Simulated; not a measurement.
We consider α-phase Li3N, described by G0W0@HSE06 (hard PAW, contour deformation).

The cell has the measured lattice parameters. Conventional cell: a = 3.6520 Å, b = 3.6520 Å, c = 3.8660 Å, α = 90.00°, β = 90.00°, γ = 120.00°.

The quasiparticle gap at Γ at a fixed k mesh 3×3×2:

| response cutoff | value (eV) |
|---|---|
| 200 eV, 527 empty bands | 2.577 |
| 250 eV, 736 empty bands | 2.619 |
| 300 eV, 968 empty bands | 2.646 |
| 400 eV, 1490 empty bands | 2.675 |

### Question
Taking the value to converge with the response cutoff E as E^(−3/2), extrapolate from the last two rows.

### Answer
With y = y∞ + c/w and weights w = 5196 and 8000 for the last two rows, y∞ = (w2 y2 − w1 y1)/(w2 − w1) = (8000 × 2.675 − 5196 × 2.646)/2804 = 2.729 eV, which lies 0.054 beyond the last row. Successive pairs of rows give 2.725, 2.732, 2.729. The limit also hangs on the law assumed, so its last digits aren't firm.

The other settings are not extrapolated, so this is the limit in one setting alone.

The smallest gap on this mesh is indirect, 2.46 eV at the 400 eV response cutoff, from the valence band top at A (0, 0, 1/2) to the conduction band bottom at Γ.

Note: GW on a hybrid start was not checked against another program.

The program is a quantum-chemistry and plane-wave code.
